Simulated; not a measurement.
A structure of SiC 3C slid on a glide plane off equilibrium:

```xyz
12
Lattice="3.0970 0.0000 0.0000 -1.5485 2.6821 0.0000 0.0000 0.7152 15.1723" Properties=species:S:1:pos:R:3 pbc="T T T"
Si     0.0000     0.0000     0.0000
C      0.0000     0.0000     1.8965
Si     0.0000     1.7881     2.5287
C      0.0000     1.7881     4.4253
Si     0.0000     3.5762     5.0574
C      0.0000     3.5762     6.9540
Si     0.0000     0.0000     7.5862
C      0.0000     0.0000     9.4827
Si     0.0000     1.7881    10.1149
C      0.0000     1.7881    12.0114
Si     0.0000     3.5762    12.6436
C      0.0000     3.5762    14.5402
```

All values below come from PBE (plane waves to 420 eV, PAW). No spin–orbit coupling. Its k-point mesh 9×9×2, Fermi–Dirac width 0.01 eV.

**Question.** What forces act on the atoms (eV/Å, in the order given)?

**Answer.** 
```csv
atom,Fx,Fy,Fz
Si1,0.000,-1.582,3.420
C2,0.000,-0.102,-0.042
Si3,0.000,0.093,-0.101
C4,0.000,-0.032,-0.006
Si5,0.000,0.003,0.001
C6,0.000,-0.004,0.000
Si7,0.000,0.001,-0.001
C8,0.000,-0.001,0.002
Si9,0.000,-0.007,0.000
C10,0.000,-0.040,-0.022
Si11,0.000,0.078,0.043
C12,0.000,1.594,-3.294
```
